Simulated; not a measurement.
Start of a relaxation of (BeTe)6/(CdS)6 zinc blende (001) superlattice on BeTe (CdS held in this type, which need not be the stable form):

```xyz
24
Lattice="4.0051 0.0000 0.0000 0.0000 4.0051 0.0000 0.0000 0.0000 35.4079" Properties=species:S:1:pos:R:3 pbc="T T T"
Be     0.0000     0.0000     0.0000
Te     2.0026     0.0000     1.4158
Be     2.0026     2.0026     2.8316
Te     0.0000     2.0026     4.2474
Be     0.0000     0.0000     5.6632
Te     2.0026     0.0000     7.0790
Be     2.0026     2.0026     8.4948
Te     0.0000     2.0026     9.9106
Be     0.0000     0.0000    11.3264
Te     2.0026     0.0000    12.7422
Be     2.0026     2.0026    14.1580
Te     0.0000     2.0026    15.5738
Cd     0.0000     0.0000    17.0491
S      2.0026     0.0000    18.5840
Cd     2.0026     2.0026    20.1188
S      0.0000     2.0026    21.6537
Cd     0.0000     0.0000    23.1885
S      2.0026     0.0000    24.7234
Cd     2.0026     2.0026    26.2583
S      0.0000     2.0026    27.7931
Cd     0.0000     0.0000    29.3280
S      2.0026     0.0000    30.8629
Cd     2.0026     2.0026    32.3977
S      0.0000     2.0026    33.9326
```

The numbers are results of PBE (plane waves to 420 eV, PAW), not measurements. Scalar-relativistic, without spin–orbit coupling. Its k-point mesh 6×6×1, Fermi–Dirac width 0.01 eV.

Held fixed: cell quantities a, b, angles; free forces relaxed under 0.02 eV/Å.

Task: What does it relax into, and how much energy is released?

Result: The energy falls by 1.205 eV, and the end has space group Pmm2, which the start had and the run cannot lower.

```xyz
24
Lattice="4.0051 0.0000 0.0000 0.0000 4.0051 0.0000 0.0000 0.0000 35.8272" Properties=species:S:1:pos:R:3 pbc="T T T"
Be     0.0000     0.0000    -0.1216
Te     2.0026     0.0000     1.2965
Be     2.0026     2.0026     2.7051
Te     0.0000     2.0026     4.1195
Be     0.0000     0.0000     5.5341
Te     2.0026     0.0000     6.9477
Be     2.0026     2.0026     8.3630
Te     0.0000     2.0026     9.7769
Be     0.0000     0.0000    11.1916
Te     2.0026     0.0000    12.6060
Be     2.0026     2.0026    14.0313
Te     0.0000     2.0026    15.4127
Cd     0.0000     0.0000    17.3712
S      2.0026     0.0000    18.9449
Cd     2.0026     2.0026    20.5204
S      0.0000     2.0026    22.0902
Cd     0.0000     0.0000    23.6614
S      2.0026     0.0000    25.2306
Cd     2.0026     2.0026    26.8014
S      0.0000     2.0026    28.3707
Cd     0.0000     0.0000    29.9414
S      2.0026     0.0000    31.5106
Cd     2.0026     2.0026    33.0811
S      0.0000     2.0026    34.6749
```
